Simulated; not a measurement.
**diamond: the defect N_C+Be_C+N_C**

Level of theory: PBE, PAW (plane waves to 420 eV). A 3×3×3 supercell of 216 sites was used; the energies come from a 2×2×2 shifted sampling of its zone. Site at the start: a built cluster, 2.5 Å across. Energies of charged states are corrected for periodic images (point charge plus alignment at distant sites). Dielectric constants: PBE linear response of the host. Host gap at this level: 4.13 eV. These values are not converged in cell size to better than tenths of an eV. The semilocal functional narrows the gap, so deep levels can fall outside it. Spin–orbit coupling is left out. Each state is the lowest found from its start.

| charge | moment (μB) | point group | largest move off a lattice site (Å) | image correction with alignment (eV) |
|---|---|---|---|---|
| +1† | 1.0 | – | 0.12 | 0.25 |
| 0 | not spin-polarised | C2v | 0.11 | – |
| −1* | fractional | – | 0.11 | – |

* At this level the carrier isn't localised at the defect: at charge −1 electrons occupy the conduction band. Such a state is shallow or no state of the defect, and this cell gives it no level.

† Not settled in this cell, so no level is given: charge +1: level within 0.1 eV of a band edge or past it.

Point groups are those of the whole cell at tolerances of 0.03 and 0.1 Å ("near" where only the looser one holds); none is given for unsettled states.

All states together cost around 90 core-minutes (rough).
